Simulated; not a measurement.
Zinc-blende ZnO (metastable phase) was calculated with PBE-D4 (plane waves, PAW).

Run with plane-wave cutoff 520 eV, 12×12×12 k mesh, Fermi–Dirac smearing 0.01 eV, scalar-relativistic PAW data made under PBE.

Pressure at four volumes; x = ln(V/12.007 Å³). One pressure is withheld.

```csv
V (Å³/atom),x,P (GPa)
11.286,-0.0619,9.70
12.007,0.0000,0.00
12.487,0.0392,-4.91
12.727,0.0582,?
```

### Question
Pass a parabola P(x) through the three rows shown, estimate the bulk modulus and its pressure derivative near zero pressure, and predict the withheld pressure.

### Answer
Slopes between the rows: (0.00 − (9.70))/(0.0000 − (-0.0619)) = -156.70 and (-4.91 − (0.00))/(0.0392 − (0.0000)) = -125.26 GPa. Their difference over the span 0.1011 is c = 31.44/0.1011 = 311.0 GPa, so P(x) = 9.70 + (-156.70)(x − (-0.0619)) + 311.0 (x − (-0.0619))(x − (0.0000)). At the middle row B = −dP/dx = −[-156.70 + 311.0 × 0.0619] = 137.4 GPa, and B′ = dB/dP = 2c/B = 4.5. At x = 0.0582 the parabola gives -6.95 GPa; the run gives -6.99 GPa. The Birch–Murnaghan fit to the energies at all volumes has B0 = 137 GPa and B′ = 4.4.

Note: the relaxation could not lower the start's symmetry, so the cell can be a saddle point above a distorted one.
